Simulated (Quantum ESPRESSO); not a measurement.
Output of a Quantum ESPRESSO run (abridged):

```
     file O.pz-n-kjpaw_psl.1.0.0.UPF: wavefunction(s)  2S 2P renormalized
     Message from routine setup:
     using ibrav=0 with symmetry is DISCOURAGED, use correct ibrav instead
     G-vector sticks info
     --------------------
     sticks:   dense  smooth     PW     G-vecs:    dense   smooth      PW
     Sum        2419    1393    385               110067    47631    7155

     bravais-lattice index     =            0
     lattice parameter (alat)  =       9.5647  a.u.
     unit-cell volume          =     863.5420 (a.u.)^3
     number of atoms/cell      =            9
     number of atomic types    =            2
     number of electrons       =        48.00
     number of Kohn-Sham states=           29
     kinetic-energy cutoff     =      55.0000  Ry
     charge density cutoff     =     385.0000  Ry
     scf convergence threshold =      1.0E-09
     mixing beta               =       0.7000
     number of iterations used =            8  plain     mixing
     Exchange-correlation= SLA  PZ   NOGX NOGC
                           (   1   1   0   0   0   0   0)

     crystal axes: (cart. coord. in units of alat)
               a(1) = (   1.000000   0.000000   0.000000 )
               a(2) = (  -0.500000   0.866025   0.000000 )
               a(3) = (   0.000000   0.000000   1.139575 )

     reciprocal axes: (cart. coord. in units 2 pi/alat)
               b(1) = (  1.000000  0.577350 -0.000000 )
               b(2) = (  0.000000  1.154701  0.000000 )
               b(3) = (  0.000000 -0.000000  0.877520 )

     ./Ge.pz-n-kjpaw_psl.1.0.0.UPF
     Pseudo is Projector augmented-wave + core cor, Zval =  4.0
     Shape of augmentation charge: PSQ
     Using radial grid of 1207 points,  4 beta functions with:
     Q(r) pseudized with 0 coefficients

     ./O.pz-n-kjpaw_psl.1.0.0.UPF
     Pseudo is Projector augmented-wave + core cor, Zval =  6.0
     Shape of augmentation charge: PSQ
     Using radial grid of 1095 points,  4 beta functions with:
     Q(r) pseudized with 0 coefficients

     atomic species   valence    mass     pseudopotential
     Ge                4.00    72.63000     Ge( 1.00)
     O                 6.00    15.99900     O ( 1.00)

      6 Sym. Ops. (no inversion) found ( 4 have fractional translation)

   Cartesian axes

     site n.     atom                  positions (alat units)
         1        Ge     tau(   1) = (   0.2757700   0.4776477   0.5697877  )
         2        Ge     tau(   2) = (   0.4484600   0.0000000   0.1899292  )
         3        Ge     tau(   3) = (  -0.2242300   0.3883778   0.9496461  )
         4        O      tau(   4) = (   0.1083750   0.3421753   0.8486189  )
         5        O      tau(   5) = (   0.1494800   0.7887933   0.4687605  )
         6        O      tau(   6) = (  -0.2578550   0.6010823   0.0889021  )
         7        O      tau(   7) = (   0.2421450   0.2649432   0.2909564  )
         8        O      tau(   8) = (   0.6083750   0.5238501   0.6708148  )
         9        O      tau(   9) = (   0.6494800   0.0772321   1.0506732  )

     number of k points=     7  Gaussian smearing, width (Ry)=  0.0007
                       cart. coord. in units 2pi/alat
        k(    1) = (   0.0000000   0.0000000   0.0000000), wk =   0.0740741
        k(    2) = (   0.0000000   0.0000000   0.2925066), wk =   0.1481481
        k(    3) = (   0.0000000   0.3849002   0.0000000), wk =   0.4444444
        k(    4) = (   0.0000000   0.3849002   0.2925066), wk =   0.4444444
        k(    5) = (   0.3333333   0.5773503   0.0000000), wk =   0.1481481
        k(    6) = (   0.3333333   0.5773503   0.2925066), wk =   0.2962963
        k(    7) = (   0.0000000   0.3849002  -0.2925066), wk =   0.4444444

     Dense  grid:   110067 G-vectors     FFT dimensions: (  60,  60,  72)

     Smooth grid:    47631 G-vectors     FFT dimensions: (  45,  45,  54)

     Initial potential from superposition of free atoms

     starting charge      47.9981, renormalised to      48.0000

     Self-consistent Calculation

     iteration #  1     ecut=    55.00 Ry     beta= 0.70
     Davidson diagonalization with overlap
     ethr =  1.00E-02,  avg # of iterations =  2.0

     total energy              =    -717.48984171 Ry
     estimated scf accuracy    <       2.55112492 Ry

     iteration #  2     ecut=    55.00 Ry     beta= 0.70
     Davidson diagonalization with overlap
     ethr =  5.31E-03,  avg # of iterations =  5.0

     total energy              =    -718.47110850 Ry
     estimated scf accuracy    <       2.44427785 Ry

     iteration #  3     ecut=    55.00 Ry     beta= 0.70
     Davidson diagonalization with overlap
     ethr =  5.09E-03,  avg # of iterations =  1.9

     total energy              =    -718.63716367 Ry
     estimated scf accuracy    <       0.22814442 Ry

   [... 19 blocks of this kind left out ...]

     iteration # 23     ecut=    55.00 Ry     beta= 0.70
     Davidson diagonalization with overlap
     ethr =  7.75E-12,  avg # of iterations =  5.1

     total energy              =    -718.94334007 Ry
     estimated scf accuracy    <          2.7E-09 Ry

     iteration # 24     ecut=    55.00 Ry     beta= 0.70
     Davidson diagonalization with overlap
     ethr =  5.55E-12,  avg # of iterations =  2.3

     End of self-consistent calculation

          k = 0.0000 0.0000 0.0000 (  5941 PWs)   bands (ev):

   -16.8341 -15.3860 -15.3860 -14.7257 -14.7257 -14.5747  -6.5510  -6.5510
    -3.3401  -2.9994  -2.8236  -2.8236  -0.7809  -0.7264  -0.7264  -0.4032
     0.2902   0.4713   0.4713   1.0533   1.0533   1.0945   1.5031   1.5031
     4.5615   8.4554   8.4554   9.9381   9.9381

          k = 0.0000 0.0000 0.2925 (  5984 PWs)   bands (ev):

   -16.6268 -16.0733 -14.8980 -14.7057 -14.6949 -14.6170  -7.4328  -5.1296
    -3.8435  -3.0421  -3.0321  -2.5250  -1.0261  -0.9470  -0.4613   0.1436
     0.3194   0.4064   0.5434   0.6217   0.8301   1.0506   1.2816   1.4929
     5.5918   7.2304   9.1812   9.6787  10.1898

   [... 5 blocks of this kind left out ...]

     the Fermi energy is     3.4922 ev

!    total energy              =    -718.94334007 Ry
     estimated scf accuracy    <          5.0E-10 Ry
     smearing contrib. (-TS)   =      -0.00000000 Ry
     internal energy E=F+TS    =    -718.94334007 Ry

     The total energy is F=E-TS. E is the sum of the following terms:
     one-electron contribution =     -90.42626966 Ry
     hartree contribution      =      71.59004746 Ry
     xc contribution           =     -63.94984853 Ry
     ewald contribution        =    -143.37705630 Ry
     one-center paw contrib.   =    -492.78021304 Ry

     convergence has been achieved in  24 iterations

     Forces acting on atoms (cartesian axes, Ry/au):

     atom    1 type  1   force =    -0.00308503   -0.00534343    0.00000000
     atom    2 type  1   force =     0.00617006    0.00000000    0.00000000
     atom    3 type  1   force =    -0.00308503    0.00534343    0.00000000
     atom    4 type  2   force =     0.00360493   -0.00460200    0.00639153
     atom    5 type  2   force =     0.00218299    0.00542296    0.00639153
     atom    6 type  2   force =    -0.00578791   -0.00082096    0.00639153
     atom    7 type  2   force =    -0.00578791    0.00082096   -0.00639153
     atom    8 type  2   force =     0.00360493    0.00460200   -0.00639153
     atom    9 type  2   force =     0.00218299   -0.00542296   -0.00639153

     Total force =     0.023756     Total SCF correction =     0.000017

          total   stress  (Ry/bohr**3)                   (kbar)     P=      -11.97
  -0.00008345  -0.00000000   0.00000000          -12.28       -0.00        0.00
  -0.00000000  -0.00008345   0.00000000           -0.00      -12.28        0.00
   0.00000000   0.00000000  -0.00007713            0.00        0.00      -11.35

   JOB DONE.
```

Question: What input produced this log?

Answer: Other spellings and defaults could give the same log, and not every line can be read from it. The input that was run (DFT, LDA (PZ), plane waves, PSlibrary PAW (LDA) pseudopotentials):

```fortran
&control
 calculation = 'scf'
 prefix = 'scf'
 outdir = './work'
 pseudo_dir = './'
 tprnfor = .true.
 tstress = .true.
/
&system
 ibrav = 0
 nat = 9
 ntyp = 2
 ecutwfc = 55
 ecutrho = 385
 occupations = 'smearing'
 smearing = 'gauss'
 degauss = 0.000734986
/
&electrons
 conv_thr = 1.0d-9
 mixing_beta = 0.7
/
ATOMIC_SPECIES
Ge    72.6300  Ge.pz-n-kjpaw_psl.1.0.0.UPF
O     15.9990  O.pz-n-kjpaw_psl.1.0.0.UPF
CELL_PARAMETERS angstrom
   5.0614048217     0.0000000000     0.0000000000
  -2.5307024109     4.3833051544     0.0000000000
   0.0000000000     0.0000000000     5.7678520000
ATOMIC_POSITIONS crystal
Ge    0.5515400000    0.5515400000    0.5000000000
Ge    0.4484600000    0.0000000000    0.1666666667
Ge    0.0000000000    0.4484600000    0.8333333333
O     0.3059300000    0.3951100000    0.7446800000
O     0.6048900000    0.9108200000    0.4113466667
O     0.0891800000    0.6940700000    0.0780133333
O     0.3951100000    0.3059300000    0.2553200000
O     0.9108200000    0.6048900000    0.5886533333
O     0.6940700000    0.0891800000    0.9219866667
K_POINTS automatic
3 3 3  0 0 0
```

The starting cell comes from a database of computed structures (which also holds hypothetical and non-ambient phases and stackings), without a prior relaxation at this level. Its lattice was rescaled by a random factor within 2.5 % of one.
